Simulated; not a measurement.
# Hypothetical Pm-3n Ge: response to strain

Consider Ge (space group Pm-3n, No. 223; a = 5.417 Å; a hypothetical phase, not in the database extracts checked). Axes: x, y, z lie along the cube axes.

Strains are applied to the cell and any free atomic positions relax; under biaxial strain the out-of-plane vector relaxes too; under stress the whole cell relaxes.

Computed with PBE, PAW, 420 eV (no spin-orbit coupling).

Notes on the quantities. energy relative to the base: free energy F; pressure: mean of the normal stresses, compression positive.

```csv
case,space group,energy relative to the base,pressure,shortest interatomic distance
base,Pm-3n (No. 223),0 meV/atom,0.0 GPa,2.709 Å
"biaxial strain +3.93 %, plane normal [001], relaxed out of plane",P4_2/mmc (No. 131),+17 meV/atom,-2.2 GPa,2.624 Å
"biaxial strain +4.29 %, plane normal [001], relaxed out of plane",P4_2/mmc (No. 131),+20 meV/atom,-2.3 GPa,2.614 Å
"biaxial strain +0.47 %, plane normal [110], relaxed out of plane",Cccm (No. 66),-1.0 meV/atom,0.4 GPa,2.708 Å
isotropic strain −2.40 %,Pm-3n (No. 223),+22 meV/atom,5.3 GPa,2.644 Å
isotropic strain +1.02 %,Pm-3n (No. 223),+3.5 meV/atom,-1.8 GPa,2.736 Å
uniaxial strain ε_yy = −1.06 %,P4_2/mmc (No. 131),+0.6 meV/atom,0.7 GPa,2.680 Å
uniaxial strain ε_zz = −3.45 %,P4_2/mmc (No. 131),+7.4 meV/atom,2.4 GPa,2.615 Å
tensor shear ε_yz = +3.55 %,Cccm (No. 66),-3.8 meV/atom,0.2 GPa,2.709 Å
"uniaxial stress, 5 GPa tension along z",P4_2/mmc (No. 131),+53 meV/atom,–,2.558 Å
```

Without a gap, meshes like the base's 9×9×9 leave anisotropic stresses uncertain by several tenths of a GPa, and small strain energies with them. Stability under load was not tested beyond the relaxation. Under biaxial strain +0.47 %, plane normal [110], relaxed out of plane and tensor shear ε_yz = +3.55 % the cell ends below the base's energy or with stress of the wrong sign: the atoms slid into a distortion or the cell is elastically unstable, so the base is not a stable minimum at this level. Under uniaxial stress, 5 GPa tension along z the cell changed shape so far that it is another structure.
